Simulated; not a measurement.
A structure of (HfC)2/(NaF)12 rock salt (001) superlattice on HfC off equilibrium:

```xyz
28
Lattice="3.2893 0.0000 0.0000 0.0000 3.2893 0.0000 0.0000 0.0000 33.0645" Properties=species:S:1:pos:R:3 pbc="T T T"
Hf     0.0000     0.0000     0.0000
C      1.6447     1.6447     0.0000
Hf     1.6447     1.6447     2.3253
C      0.0000     0.0000     2.3253
Na     0.0000     0.0000     4.6719
F      1.6447     1.6447     4.6719
Na     1.6447     1.6447     7.0397
F      0.0000     0.0000     7.0397
Na     0.0000     0.0000     9.4075
F      1.6447     1.6447     9.4075
Na     1.6447     1.6447    11.7753
F      0.0000     0.0000    11.7753
Na     0.0000     0.0000    14.1432
F      1.6447     1.6447    14.1432
Na     1.6447     1.6447    16.5110
F      0.0000     0.0000    16.5110
Na     0.0000     0.0000    18.8788
F      1.6447     1.6447    18.8788
Na     1.6447     1.6447    21.2466
F      0.0000     0.0000    21.2466
Na     0.0000     0.0000    23.6144
F      1.6447     1.6447    23.6144
Na     1.6447     1.6447    25.9823
F      0.0000     0.0000    25.9823
Na     0.0000     0.0000    28.3501
F      1.6447     1.6447    28.3501
Na     1.6447     1.6447    30.7179
F      0.0000     0.0000    30.7179
```

Computed with PBE (plane waves to 420 eV, PAW). No spin–orbit coupling. Its k-point mesh 11×11×1, Fermi–Dirac width 0.05 eV.

Problem. What forces act on the atoms (eV/Å, in the order given), and what is the pressure?

Solution. 
| atom | Fx | Fy | Fz |
|---|---|---|---|
| Hf1 | 0.000 | 0.000 | 1.007 |
| C2 | 0.000 | 0.000 | 0.533 |
| Hf3 | 0.000 | 0.000 | -1.007 |
| C4 | 0.000 | 0.000 | -0.533 |
| Na5 | 0.000 | 0.000 | 0.600 |
| F6 | 0.000 | 0.000 | 0.210 |
| Na7 | 0.000 | 0.000 | 0.023 |
| F8 | 0.000 | 0.000 | 0.024 |
| Na9 | 0.000 | 0.000 | 0.001 |
| F10 | 0.000 | 0.000 | -0.001 |
| Na11 | 0.000 | 0.000 | 0.000 |
| F12 | 0.000 | 0.000 | 0.000 |
| Na13 | 0.000 | 0.000 | 0.000 |
| F14 | 0.000 | 0.000 | 0.000 |
| Na15 | 0.000 | 0.000 | 0.000 |
| F16 | 0.000 | 0.000 | 0.000 |
| Na17 | 0.000 | 0.000 | 0.000 |
| F18 | 0.000 | 0.000 | 0.000 |
| Na19 | 0.000 | 0.000 | 0.000 |
| F20 | 0.000 | 0.000 | 0.000 |
| Na21 | 0.000 | 0.000 | 0.000 |
| F22 | 0.000 | 0.000 | 0.000 |
| Na23 | 0.000 | 0.000 | -0.001 |
| F24 | 0.000 | 0.000 | 0.001 |
| Na25 | 0.000 | 0.000 | -0.023 |
| F26 | 0.000 | 0.000 | -0.024 |
| Na27 | 0.000 | 0.000 | -0.600 |
| F28 | 0.000 | 0.000 | -0.210 |

Pressure: 0.56 GPa.
